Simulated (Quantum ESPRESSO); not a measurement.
**Short convergence ladders for a (111) slab of Ge (cut from a parent of space group no. 227; 4 atoms in the cell)**

```
Ge
1.0
    4.02081     0.00000     0.00000
    2.01041     3.48213     0.00000
    0.00000     0.00000    19.74521
Ge
4
Direct
  0.25000   0.25000   0.35452
  0.25000   0.25000   0.47922
  0.58333   0.58333   0.52078
  0.58333   0.58333   0.64548
```

Base method: PBE, PSlibrary PAW (PBE) pseudopotentials (plane waves; Quantum ESPRESSO).

Base settings: ecutwfc = 30 Ry; ecutrho = 180 Ry; occupations = smearing; smearing = fermi-dirac; degauss = 0.000734986 Ry; potentials = {Ge: Ge.pbe-n-kjpaw_psl.1.0.0.UPF}; K_POINTS = automatic 3 3 1 0 0 0; conv_thr = 1e-10 Ry; mixing_beta = 0.5.

The count of work is k-points × plane waves × bands × iterations; it is no time. Core times come from one kind of shared machine, to one figure; runs under 30 s give none.

**The vacuum**

The mesh stays at the base's, so the ladder's end is converged at best in this setting alone.

Only quantities that move along the ladder and can be compared are tabulated.

```tsv
vacuum between outermost atoms (Å)	free energy less the last step's (meV/atom)	largest difference of a force vector from the last step's (eV/Å)
3.0	-173.73	1.290
4.0	-45.50	0.445
5.0	-13.37	0.106
6.0	-4.61	0.035
7.0	-1.58	0.013
8.0	-0.53	0.004
10.0	-0.06	0.000
12.0	-0.02	0.000
14.0	-0.01	0.000
17.0	-0.02	0.000
20.0	-0.01	0.000
25.0	0.00	0.000
30.0	0.00	0.000
```

Smallest vacuum between outermost atoms (Å) that holds the forces within 0.005 eV/Å of the last step, with all finer ones: 8.0; the step before is off by 0.013 eV/Å.

Smallest vacuum between outermost atoms (Å) that holds the free energy within 2 meV/atom of the last step, with all finer ones: 7.0; the step before is off by 4.6 meV/atom.

**The plane-wave cutoff**

Moved along: ecutrho.

The mesh stays at the base's, so the ladder's end is converged at best in this setting alone.

Only quantities that move along the ladder and can be compared are tabulated.

| ecutwfc | free energy less the last step's (meV/atom) | largest difference of a force vector from the last step's (eV/Å) | count of work / last |
|---|---|---|---|
| 15 Ry | 30.10 | 0.038 | 0.13 |
| 18 Ry | 19.82 | 0.032 | 0.18 |
| 21 Ry | 12.43 | 0.013 | 0.21 |
| 26 Ry | 4.48 | 0.006 | 0.29 |
| 30 Ry | 1.83 | 0.001 | 0.36 |
| 36 Ry | 1.24 | 0.000 | 0.50 |
| 45 Ry | 0.45 | 0.000 | 0.65 |
| 60 Ry | 0.00 | 0.000 | 1.0 |

Coarsest ecutwfc that holds the forces within 0.005 eV/Å of the last step, with all finer ones: 30 Ry, at 0.36 of the last step's count of work; the step before is off by 0.006 eV/Å.

Coarsest ecutwfc that holds the free energy within 5 meV/atom of the last step, with all finer ones: 26 Ry, at 0.29 of the last step's count of work; the step before is off by 12 meV/atom.

**The k-point mesh**

Only quantities that move along the ladder and can be compared are tabulated.

```csv
K_POINTS,free energy less the last step's (meV/atom),largest difference of a force vector from the last step's (eV/Å),count of work / last,core time / last (rough)
automatic 2 2 1 0 0 0,124.02,0.277,0.017,–
automatic 3 3 1 0 0 0,162.20,0.316,0.024,–
automatic 4 4 1 0 0 0,36.65,0.085,0.045,–
automatic 5 5 1 0 0 0,12.00,0.039,0.063,–
automatic 6 6 1 0 0 0,9.28,0.005,0.090,0.2
automatic 7 7 1 0 0 0,1.46,0.007,0.11,0.2
automatic 8 8 1 0 0 0,2.58,0.012,0.15,0.2
automatic 9 9 1 0 0 0,-0.39,0.008,0.17,0.3
automatic 11 11 1 0 0 0,0.26,0.006,0.28,0.3
automatic 13 13 1 0 0 0,0.99,0.009,0.38,0.6
automatic 15 15 1 0 0 0,-1.08,0.006,0.51,0.7
automatic 18 18 1 0 0 0,-0.41,0.004,0.69,0.9
automatic 21 21 1 0 0 0,0.00,0.000,1.0,1
```

Coarsest K_POINTS that holds the free energy within 5 meV/atom of the last step, with all finer ones: automatic 7 7 1 0 0 0, at 0.11 of the last step's count of work and about 0.2 of the last step's time; the step before is off by 9.3 meV/atom.

Coarsest K_POINTS that holds the forces within 0.02 eV/Å of the last step, with all finer ones: automatic 6 6 1 0 0 0, at 0.090 of the last step's count of work and about 0.2 of the last step's time; the step before is off by 0.039 eV/Å.

On the base run: the starting cell has typed, rounded lattice constants, without a prior relaxation at this level. The slab is cut from that crystal, and its faces are unrelaxed. The cut runs through the closely spaced double layers, so each outermost atom keeps one bond and has three dangling ones; the usual Ge(111) face has one dangling bond per surface atom. Its lattice was rescaled by up to half a per cent. Spin polarisation is off, though cut faces can carry moments; the slab shows no gap. Without a gap this mesh is coarse (it stands for a supercell whose shortest in-plane vector is 12 Å).

Left out of this page: 1 run of the series stopped by limits of time or memory.
